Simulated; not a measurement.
**HgTe with two functionals, 6 layers**

Consider HgTe in the zinc blende structure (space group F-43m, No. 216; a = 6.651 Å). Axes: x, y, z lie along the cube axes.

(Cell as relaxed with PBE.)

Levels (PAW): PBE (420 eV, spin-orbit coupling left out); r2SCAN (500 eV, no spin-orbit coupling).

Each level relaxes its own structure.

```csv
base,PBE,r2SCAN
volume per atom,36.77 Å³,35.49 Å³
lattice parameter a,6.651 Å,6.573 Å
band gap,zero,zero
```

Now apply this change: a free-standing slab of 6 layers (12 atoms, 2 a layer) is cut normal to [110], with 15 Å of vacuum and the in-plane cell held at bulk.

```tsv
quantity	PBE	r2SCAN
excess energy per area of both faces (slab less bulk energy over the cell's area: twice a surface energy) (uncertain by up to 0.06 J/m²)	0.2 J/m²	0.3 J/m²
band gap	0.28 eV	0.61 eV
valence-band top at Γ (three highest levels, from the VBM)	0.00, -0.16, -0.35 eV	0.00, -0.16, -0.42 eV
shortest interatomic distance	2.803 Å	2.770 Å
gap character	direct at Γ	direct at Γ
```

The two excess energies are too close to rank, given the uncertainty of each; PBE's band gap lies 0.33 eV below r2SCAN's; PBE's shortest interatomic distance lies 0.033 Å above r2SCAN's (1.2 %); the two agree on the gap character. Neither level is exact; r2SCAN is the comparison here, not a measurement.

Slab and bulk use different k-meshes, which limits the precision of the excess energy. With Hg and Te present, leaving out spin-orbit coupling can change the band edges. Whether these cells are dynamically stable was not tested. All final runs are without spin polarisation. The zero gap of bulk HgTe is a property of the material: it is a semimetal with an inverted band order. k-point labels follow each cell's own Brillouin zone.
